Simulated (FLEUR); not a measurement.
## Input and output of a self-consistent single point for ZnS (R3m, 2 atoms in the cell) (FLEUR)

Method of the run: PBE, all-electron FLAPW (FLEUR), scalar-relativistic valence run with FLEUR.

This input was run:

Input of the input generator:

```
ZnS
&input film=f /
-0.0000000000 5.1372677129 5.1372677129
5.1372677129 -0.0000000000 5.1372677129
5.1372677129 5.1372677129 -0.0000000000
1.0
1.0 1.0 1.0

2
30 0.0053090000 0.0053090000 0.0053090000
16 0.2500000000 0.2500000000 0.2500000000

&comp jspins=1 /
&kpt div1=4 div2=4 div3=4 gamma=t /
&end /
```

```xml
<?xml version="1.0" encoding="UTF-8" standalone="no"?>
<fleurInput fleurInputVersion="0.39">
   <comment>
      ZnS                                                                                                 
   </comment>
   <calculationSetup>
      <cutoffs Kmax="4.1" Gmax="14.3" GmaxXC="14.3" numbands="0"/>
      <scfLoop itmax="60" minDistance="0.00001" maxIterBroyd="15" imix="Anderson" alpha="0.05" precondParam="0.0" spinf="2.0"/>
      <coreElectrons ctail="T" frcor="F" kcrel="0" coretail_lmax="0"/>
      <xcFunctional name="pbe" relativisticCorrections="F"/>
      <magnetism jspins="1"/>
      <soc l_soc="F" theta="0.0" phi="0.0" spav="F"/>
      <expertModes spex="0" secvar="F"/>
      <geometryOptimization l_f="T" forcealpha="1.0" forcemix="BFGS" epsdisp="0.00001" epsforce="0.00001"/>
      <ldaU l_linMix="F" mixParam="0.05" spinf="1.0"/>
   </calculationSetup>
   <cell>
      <bzIntegration valenceElectrons="18.0" mode="hist" fermiSmearingEnergy="0.00073499">
         <kPointListSelection listName="default-1"/>
         <!-- k-points included here -->
         <xi:include xmlns:xi="http://www.w3.org/2001/XInclude" href="kpts.xml"> </xi:include>
      </bzIntegration>
      <!-- symmetry operations included here -->
      <xi:include xmlns:xi="http://www.w3.org/2001/XInclude" href="sym.xml"> </xi:include>
      <bulkLattice scale="1.0">
         <bravaisMatrix>
            <row-1>    0.0000000000000000     5.1372677128999999     5.1372677128999999</row-1>
            <row-2>    5.1372677128999999     0.0000000000000000     5.1372677128999999</row-2>
            <row-3>    5.1372677128999999     5.1372677128999999     0.0000000000000000</row-3>
         </bravaisMatrix>
      </bulkLattice>
   </cell>
   <atomSpecies>
      <species name="Zinc (Zn)" element="Zn" atomicNumber="30">
         <mtSphere radius="2.41" gridPoints="849" logIncrement="0.015"/>
         <atomicCutoffs lmax="10" lnonsphr="8"/>
         <electronConfig flipSpins="F">
            <coreConfig>(1s1/2) (2s1/2) (2p1/2) (2p3/2) (3s1/2) (3p1/2) (3p3/2)</coreConfig>
            <valenceConfig>(4s1/2) (3d3/2) (3d5/2)</valenceConfig>
         </electronConfig>
         <energyParameters s="4" p="4" d="3" f="4"/>
         <lo type="HELO" l="2" n="4" eDeriv="0"/>
      </species>
      <species name="Sulfur (S)" element="S" atomicNumber="16">
         <mtSphere radius="1.57" gridPoints="555" logIncrement="0.021"/>
         <atomicCutoffs lmax="6" lnonsphr="4"/>
         <electronConfig flipSpins="F">
            <coreConfig>(1s1/2) (2s1/2) (2p1/2) (2p3/2)</coreConfig>
            <valenceConfig>(3s1/2) (3p1/2) (3p3/2)</valenceConfig>
            <stateOccupation state="(3p1/2)" spinUp="0.6666666666667" spinDown="0.6666666666667"/>
            <stateOccupation state="(3p3/2)" spinUp="1.3333333333333" spinDown="1.3333333333333"/>
         </electronConfig>
         <energyParameters s="3" p="3" d="3" f="4"/>
      </species>
   </atomSpecies>
   <atomGroups>
      <atomGroup species="Zinc (Zn)">
         <relPos label="                   1">.0053090000 .0053090000 .0053090000</relPos>
         <force calculate="T" relaxXYZ="TTT"/>
      </atomGroup>
      <atomGroup species="Sulfur (S)">
         <relPos label="                   2">1.000/4.000 1.000/4.000 1.000/4.000</relPos>
         <force calculate="T" relaxXYZ="TTT"/>
      </atomGroup>
   </atomGroups>
   <output dos="F" band="F" slice="F">
      <checks vchk="F" cdinf="F"/>
      <bandDOS minEnergy="-.5*Htr" maxEnergy="0.5*Htr" sigma="0.015" storeEVData="T"/>
      <vacuumDOS vacdos="F" integ="F" star="F" nstars="0" locx1="0.0" locy1="0.0" locx2="0.0" locy2="0.0" nstm="0" tworkf="0.0"/>
      <unfoldingBand unfoldBand="F" supercellX="1" supercellY="1" supercellZ="1"/>
      <plotting iplot="0" polar="F">
         <plot TwoD="T" vec1="  1.0  0.0  0.0" vec2="  0.0  1.0  0.0" vec3="  0.0  0.0  1.0" zero="  0.0  0.0  0.0" file="plot"/>
      </plotting>
      <chargeDensitySlicing numkpt="0" minEigenval="0.0" maxEigenval="0.0" nnne="0" pallst="F"/>
      <specialOutput eonly="F"/>
      <magneticCircularDichroism mcd="F" energyLo="-10.0" energyUp="0.0"/>
   </output>
  <!-- We include the file relax.xml here to enable relaxations (see documentation) -->
  <xi:include xmlns:xi="http://www.w3.org/2001/XInclude" href="relax.xml"> <xi:fallback/> </xi:include>
</fleurInput>
```

Output (repeated stretches shortened):

```
      Welcome to FLEUR        (www.flapw.de)
      MaX-Release 8.1          (www.max-centre.eu)

 ========== k-point set info ==========
 Selected k-point list: default-1
 k-point list type: mesh
 4 x 4 x 4
 Number of k points: 13

 ------------Calculation Setup---------------------------
 Number of basis functions:          342
 Iteration:     1   Distance:       9.41573047 me/bohr^3
 Iteration:     2   Distance:       8.35226937 me/bohr^3
 Iteration:     3   Distance:       5.29430738 me/bohr^3
 Iteration:     4   Distance:       2.76935843 me/bohr^3
 Iteration:     5   Distance:       2.67106577 me/bohr^3
 Iteration:     6   Distance:       0.43024958 me/bohr^3
   [... 7 lines left out ...]
 Iteration:    14   Distance:       0.00015512 me/bohr^3
 Iteration:    15   Distance:       0.00002492 me/bohr^3
 Iteration:    16   Distance:       0.00002218 me/bohr^3
 Iteration:    17   Distance:       0.00001399 me/bohr^3
 Iteration:    18   Distance:       0.00000333 me/bohr^3
 Reset of history

 Run finished successfully
 Stop message:
   Structural relaxation: new displacements generated

[file out, last iteration]
             iter=     19
          p o t e n t i a l   g e n e r a t o r
[...]
          integral of pseudo charge density inside the slab=        0.000000   0.000000
     coulomb potential in the interstitial region:
          density-coulomb potential integrals
          total density-coulomb potenti    -3356.4984293062
          density-effective potential integrals for spin  1
          total density-effective poten   -3.4828548446E+03
          charge density-energy density integrals
          total charge density-energy d   -9.7345662021E+01
 Updated energy parameters for spin:           1
  Atom    1 4s branch from -4.44 to  1.01 htr. ; e_l =  0.0196
  Atom    1 4p branch from -2.75 to  1.60 htr. ; e_l =  0.1914
  Atom    1 3d branch from -9.99 to -0.02 htr. ; e_l = -0.0632
  Atom    1 4f branch from -9.99 to  3.20 htr. ; e_l =  0.5313
  Atom    1-4d branch from  2.02 to  2.02 htr. ; e_l(l  2.0184
  Atom    2 3s branch from -7.37 to  2.16 htr. ; e_l = -0.6303
  Atom    2 3p branch from -5.33 to  2.73 htr. ; e_l = -0.4387
  Atom    2 3d branch from -9.99 to  2.97 htr. ; e_l = -0.2492
  Atom    2 4f branch from -9.99 to  7.08 htr. ; e_l = -0.0867
[...]
 fermi energy and band-weighting factors:
at   0.00000   0.00000   0.00000   k-weight:    0.015625
   15 eigenvalues :
   -0.331661   -0.085714   -0.083528   -0.083528   -0.066773   -0.066773    0.144726    0.147779
    0.147779    0.221193    0.380728    0.380728    0.382808    0.574914    0.574914
   [... 2 blocks of this kind left out ...]

[...]
FERMIE:
          first approx. to ef    (T=0)  :   0.147779 htr   (energy of the highest occ. eigenvalue)
          number of occ. states  (T=0)  :        117
          first approx. to seigv (T=0)  :  -0.965783 htr
          sum of weights of occ. states :   9.000000
          sum of semicore charge        :   0.000000 e
FERHIS:  Fermi-Energy by histogram:
          bandgap                     :   0.073413 htr
          charge neutrality (T=0)     :   0.000000    (zero if the highest occ. eigenvalue is "entirely" occupied)
          no eigenvalues within 8 tkb of ef reverts to the t=0 k method.
          number of occ. states       :       117
          sum of the valence weights  :    9.000000
          entropy         :   0.000000 *kb htr/K =   0.00000 htr/K
          sum of val. single particle energies:        -0.9657828664 htr
 Direct bandgap for spin            1 :    7.3413436954521433E-002  Htr
 at k-point            1  with k-vector    0.0000000000000000        0.0000000000000000        0.0000000000000000
          valence density: spin= 1
[...]
     l-like charge
     atom     s        p        d        f        total
 -->  1    0.56366  0.53705  9.85865  0.02933   10.99905
 -->  2    0.87334  1.45375  0.01221  0.00063    2.34002
          total charge for spin  1=   18.000000
          interst. charge =       4.660928
          mt charge=             10.999055    2.340017
          total charge  =   18.000000
          z= 30.     r(1)=  0.720761E-05     dx= 0.015000     m.t.index= 849
               n    l     j    energy       weight
               1.   0.   0.5 -349.6594      2.0000
               2.   0.   0.5  -42.2414      2.0000
               2.   1.   0.5  -37.1612      2.0000
               2.   1.   1.5  -36.2839      4.0000
               3.   0.   0.5   -4.4407      2.0000
               3.   1.   0.5   -2.8328      2.0000
               3.   1.   1.5   -2.7202      4.0000
          atom type    1  (spin 1)
          kinetic energy=  0.171611328970E+04     sum of the eigenvalues= -0.102868738200E+04
          0.00153319  electrons lost from core.
          z= 16.     r(1)=  0.139097E-04     dx= 0.021000     m.t.index= 555
               n    l     j    energy       weight
               1.   0.   0.5  -88.0007      2.0000
               2.   0.   0.5   -7.3752      2.0000
               2.   1.   0.5   -5.3770      2.0000
               2.   1.   1.5   -5.3306      4.0000
          atom type    2  (spin 1)
          kinetic energy=  0.387622319628E+03     sum of the eigenvalues= -0.222828099936E+03
          0.00445227  electrons lost from core.
          total charge for spin  1=   46.000000
          interst. charge =       4.666896
          mt charge=             28.997534   12.335570
          total charge  =   46.000000
          zc=    46.000000     qfix=    1.000000
     t o t a l  e n e r g y
          sum of eigenvalues =             -1252.4812648013
          density-coulomb potential int    -3356.4984293062
          density-effective potential i    -3482.8548445535
          charge density-ex.-corr.energ      -97.3456620210
          el.-nucl. inter. diff. m.t.       2162.2479762759
          Madelung term for atom type:        -8.8553549564
          el.-nucl. inter. diff. m.t.        462.9557495604
          Madelung term for atom type:       -16.0983125749
 ---->    total energy=                    -2195.3786902894 htr
 ---->    (input%tkb*entropy) TS=              0.0000000000 htr
 ---->    free energy=                     -2195.3786902894 htr
      extrapolation for T->0
 ---->    total electron energy=           -2195.3786902894 htr
 ***** TOTAL FORCES ON ATOMS *****
 TOTAL FORCE FOR ATOM TYPE=  1  X=  0.055   Y=  0.055   Z=  0.055
                       FX_TOT=-0.003530 FY_TOT=-0.003530 FZ_TOT=-0.003530
 TOTAL FORCE FOR ATOM TYPE=  2  X=  2.569   Y=  2.569   Z=  2.569
                       FX_TOT= 0.003537 FY_TOT= 0.003537 FZ_TOT= 0.003537
```

The run converged in 18 iterations. FLEUR gives forces in its relaxation mode, with a further iteration, so its stop message speaks of a relaxation.

The starting cell has typed, rounded lattice constants, without a prior relaxation at this level. Its lattice was rescaled by up to half a per cent. One atom was moved a little off its site on purpose. Values depend on the basis (sphere radii, cutoffs, local orbitals), which need not be converged.

Cost on one core of a shared machine: roughly 50 s.
